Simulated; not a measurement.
We consider SiS2 (I-42d, No. 122, 6 atoms in the cell; start COD 1528804; the formula has other measured phases), described by G0W0@PBEsol+SOC (hard PAW, contour deformation, complete-basis limit, spin–orbit shift from PBEsol).

Run with largest k mesh 6×6×6 (not extrapolated in the mesh).

Cell (measured lattice):

```
CELL_PARAMETERS angstrom
     -2.71000     2.71000     4.35900
      2.71000    -2.71000     4.35900
      2.71000     2.71000    -4.35900
ATOMIC_POSITIONS crystal
  S  0.37500 0.35220 0.47720
  S  0.64780 0.12500 0.02280
  S  0.87500 0.89780 0.52280
  S  0.10220 0.62500 0.97720
  Si 0.00000 0.00000 0.00000
  Si 0.75000 0.25000 0.50000
```

Task: Estimate the band gap that the calculation returns.

Result: 
- band gap = 4.27 eV

Note: spin–orbit coupling enters as the shift of the gap found with a semilocal functional; cell and atoms aren't relaxed at this level.

Computed values are for the static lattice.

Cost on a shared machine: around 2.1 core-hours (rough).
